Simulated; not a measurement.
Results of PBE0 (plane waves, PAW) for FeF3 (within 0.1 Å of Pm-3m, No. 221, 12 atoms in the cell; start mp-1181398).

Settings: plane-wave cutoff 500 eV, 6×6×4 k mesh (along the axes of the cell as run), gaussian smearing 0.02 eV, spin-polarised start, scalar-relativistic PAW data made under PBE.

Cell (relaxed with r²SCAN):

```xyz
12
Lattice="5.4660 0.0000 0.0000 -2.7330 4.7337 0.0000 0.0000 0.0000 6.6902" Properties=species:S:1:pos:R:3 pbc="T T T"
Fe     2.7330     1.5779     2.2301
Fe     0.0000     3.1558     4.4602
Fe     0.0000     0.0000     0.0000
F      2.7326     3.1558     1.1150
F      1.3667     0.7886     1.1150
F      4.0997     0.7893     1.1150
F      1.3667     3.9444     5.5752
F     -0.0004     1.5779     5.5752
F     -1.3663     3.9450     5.5752
F      1.3660     2.3660     3.3451
F      2.7339     0.0000     3.3451
F     -1.3670     2.3676     3.3451
```

Task: Predict the band gap for ferromagnetic order.

Result: 
* **band gap**: 4.41 eV (on the SCF k mesh)

Note: the run is ferromagnetic (high-spin Fe, 15 μB per cell), whereas real FeF3 orders antiferromagnetically. Its octahedra are untilted, as in the high-temperature cubic phase; at room temperature FeF3 is rhombohedral, with tilted octahedra. Other magnetic orders were not tried; a magnet's gap depends somewhat on the PAW data.

A start named mp-… is a Materials Project structure, which need not be a measured phase.
